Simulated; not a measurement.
**Pressure series in SiS2**

The parent structure is SiS2 (space group Ibam, No. 72; made of chains).

```
CELL_PARAMETERS angstrom
     -3.19356     5.56298     2.79607
      3.19356    -5.56298     2.79607
      3.19356     5.56298    -2.79607
ATOMIC_POSITIONS crystal
  S  0.89640 0.81906 0.71546
  S  0.39640 0.68094 0.07735
  S  0.60360 0.31906 0.92265
  S  0.10360 0.18094 0.28454
  Si 0.75000 0.75000 0.00000
  Si 0.25000 0.25000 0.00000
```

Cell and atoms are relaxed at each pressure.

Method: DFT with PBE, PAW potentials and a 420 eV plane-wave cutoff, no spin-orbit coupling, earlier PAW set.

Question: Only one of these has no band gap. Which?
A. pressure 30 GPa
B. pressure 18 GPa
C. pressure 60 GPa
D. pressure 4.2 GPa

Answer: C, pressure 60 GPa. Computed: pressure 4.2 GPa: 2.36 eV; pressure 30 GPa: 0.69 eV; pressure 60 GPa: zero; pressure 18 GPa: 1.65 eV

A case with no gap was solved on a k-mesh chosen for an insulator, which is coarse for it. From pressure 4.2 GPa on, axis ratios lie over 15 % from the base's, so the cell there is far from its starting form. Load acts through the strain it causes; cell and atoms are relaxed under it. At 60 GPa the chains have collapsed into a dense network in which Si has eight S neighbours instead of four, so the zero gap there belongs to a different bonding, not to squeezed chains. No phonon test of stability was made. No other phases were tried under pressure. All final runs are without spin polarisation. No dispersion term is included, though the crystal is made of layers, chains or molecules, so its spacings can come out too wide.
